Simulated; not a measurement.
Start of a relaxation of zinc blende AlP, (110) cell, strained to Si -1.0% (held in plane at the lattice of Si strained by -1 %):

```xyz
4
Lattice="3.8304 0.0000 0.0000 0.0000 5.4127 0.0000 0.0000 0.0000 3.9442" Properties=species:S:1:pos:R:3 pbc="T T T"
Al     0.0000     0.0000     0.0000
P      1.9152     1.3532     0.0000
Al     1.9152     2.7063     1.9721
P      0.0000     4.0595     1.9721
```

Level of theory: PBE (plane waves to 420 eV, PAW). No spin–orbit coupling. Its k-point mesh 8×6×8, Fermi–Dirac width 0.01 eV.

Held fixed: cell quantities a, b, angles; free forces relaxed under 0.01 eV/Å.

Q: What does it relax into, and how much energy is released?

A: The energy falls by 0.006 eV, and the end has space group Imm2, which the start had and the run cannot lower.

```xyz
4
Lattice="3.8304 0.0000 0.0000 0.0000 5.4127 0.0000 0.0000 0.0000 3.9384" Properties=species:S:1:pos:R:3 pbc="T T T"
Al     0.0000    -0.0119     0.0000
P      1.9152     1.3650     0.0000
Al     1.9152     2.6945     1.9692
P      0.0000     4.0714     1.9692
```
